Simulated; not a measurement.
SnI4 (P-43m, No. 215, 5 atoms in the cell; start mp-571436; a measured phase of this formula has another space group), treated with PBE0 (plane waves, PAW).

Numerical settings: plane-wave cutoff 500 eV, 4×4×4 k mesh, gaussian smearing 0.02 eV, scalar-relativistic PAW data made under PBE.

Cell (relaxed with PBEsol):

Space group P-43m (No. 215); a = b = c = 6.176 Å, α = β = γ = 90.00°

```json
[
 {"atom": "Sn", "site": "1a", "symmetry": "-43m", "x": "0.0000", "y": "0.0000", "z": "0.0000"},
 {"atom": "I", "site": "4e", "symmetry": ".3m", "x": "0.2507", "y": "0.2507", "z": "0.2507"}
]
```

### Question
Estimate the band gap that the calculation returns.

### Answer

* **band gap**: 2.59 eV (on the SCF k mesh)

Note: cell and atoms aren't relaxed at this level (pressure 0.4 GPa); the cell holds separate SnI4 molecules, not layers, and the level has no dispersion term, which the weak binding between molecules needs.

Spin–orbit coupling is not included; with these elements it can move the gap by several tenths of an eV or more.

The computed numbers hold no vibrational or temperature effects.

Computing time: around 8 core-minutes (rough).

A start named mp-… is a Materials Project structure, which need not be a measured phase.
